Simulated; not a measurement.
## Defect calculation: Te_P in zinc-blende BP

Calculation: PBE, PAW (plane waves to 420 eV). The supercell holds 64 host sites (2×2×2 repeats of the unit cell), with a 2×2×2 shifted k-point sampling for the final energies. Site at the start: the P site. Energies of charged states are corrected for periodic images (point charge plus alignment at distant sites). Dielectric constants: PBE linear response of the host. Host gap at this level: 1.25 eV. A cell of this size leaves errors of a few tenths of an eV. The semilocal functional narrows the gap, so deep levels can fall outside it. Spin–orbit coupling is left out, which can matter for states on the heavy Te atom. Each state is the lowest found from its start.

```
charge         moment (μB)  largest move off a lattice site (Å)  image correction with alignment (eV)
------  ------------------  -----------------------------------  ------------------------------------
+1      not spin-polarised                                 0.21                                  0.53
0*              fractional                                 0.22                                     –
−1*     not spin-polarised                                 0.24                                     –
```

* At this level the carrier isn't localised at the defect: at charge 0 electrons occupy the conduction band; at charge −1 electrons occupy the conduction band. Such a state is shallow or no state of the defect, and this cell gives it no level.

One start was run for each charge.

Flagged in the runs: a doubtful potential alignment.
